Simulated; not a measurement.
**Pb(S,Se): Pb8S7Se**

A 16-atom cell of Pb(S,Se) started in the rock salt structure, site fractions S 0.875, Se 0.125, short-range order -0.14 among the nearest mixed sites (0 is random, a negative value favours unlike neighbours), space group Fm-3m at the end, an ordered arrangement that its symmetry holds.

The mixing enthalpy is taken against the end members in the rock salt type, relaxed in the same cell and mesh.

Calculation: PBE (plane waves to 420 eV, PAW). No spin–orbit coupling; with elements this heavy it can move edges by tenths of an eV. Its k-point mesh 4×4×4, Fermi–Dirac width 0.01 eV.

| Item | Result |
|---|---|
| volume per atom | 27.49 Å³ |
| Pb–S bonds | 3.013 Å on average, from 2.981 to 3.018 (42) |
| Pb–Se bonds | 3.055 Å on average, from 3.055 to 3.055 (6) |
| mixing enthalpy per site of the mixed sublattice | 7 meV |
| departure of the mean lattice parameter from Vegard's line | under 0.15 %, inside the noise of the relaxations |
| PBE gap over the mesh and listed points off it | 0.46 eV |

```xyz
16
Lattice="0.0000 6.0359 6.0359 6.0359 0.0000 6.0359 6.0359 6.0359 0.0000" Properties=species:S:1:pos:R:3 pbc="T T T"
Pb     0.0000     0.0000     0.0000
Pb     3.0179     3.0179    -0.0373
Pb     3.0179    -0.0373     3.0179
Pb     6.0732     3.0179     3.0179
Pb    -0.0373     3.0179     3.0179
Pb     3.0179     6.0732     3.0179
Pb     3.0179     3.0179     6.0732
Pb     6.0359     6.0359     6.0359
Se     3.0179     3.0179     3.0179
S      6.0359     6.0359     3.0179
S      6.0359     3.0179     6.0359
S      9.0538     6.0359     6.0359
S      3.0179     6.0359     6.0359
S      6.0359     9.0538     6.0359
S      6.0359     6.0359     9.0538
S      9.0538     9.0538     9.0538
```
